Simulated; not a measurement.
Consider a (10-10) superlattice of 4 layers of AlN and 6 of Al0.5Ga0.5N (both in the wurtzite type), in-plane lattice that of AlN; the cell holds Al28N40Ga12 (the alloy is one fixed pattern in a 16-atom cell, repeated, and so ordered). Offsets are the edge of Al0.5Ga0.5N less that of AlN.

Methods: PBE (plane waves to 420 eV, PAW); HSE06 (plane waves to 420 eV, PAW). Geometries and values that name no level are of the first. Spin–orbit coupling is left out; PBE gaps are too small against experiment. Its k-point mesh 4×5×1, Fermi–Dirac width 0.01 eV. HSE06 ran on meshes of its own (6×4×4, 3×4×3); its edges and gaps are taken over the mesh and over extra points off it, mostly where PBE has its edges.

Question: Predict its period, gap and band alignment.

Answer: 
| Item | Result |
|---|---|
| period | 27.51 Å |
| in-plane lattice vector | 6.260 Å |
| PBE gap of the superlattice over the mesh and listed points off it | 3.16 eV |
| valence offset, Al0.5Ga0.5N less AlN (PBE) | +0.35 eV |
| conduction offset, Al0.5Ga0.5N less AlN (PBE) | -0.74 eV |
| alignment (PBE) | type I (straddling) |
| valence offset, Al0.5Ga0.5N less AlN (HSE06 edges on the PBE line-up) | +0.38 eV |
| conduction offset, Al0.5Ga0.5N less AlN (HSE06 edges on the PBE line-up) | -0.73 eV |
| alignment (HSE06 edges on the PBE line-up) | type I (straddling) |
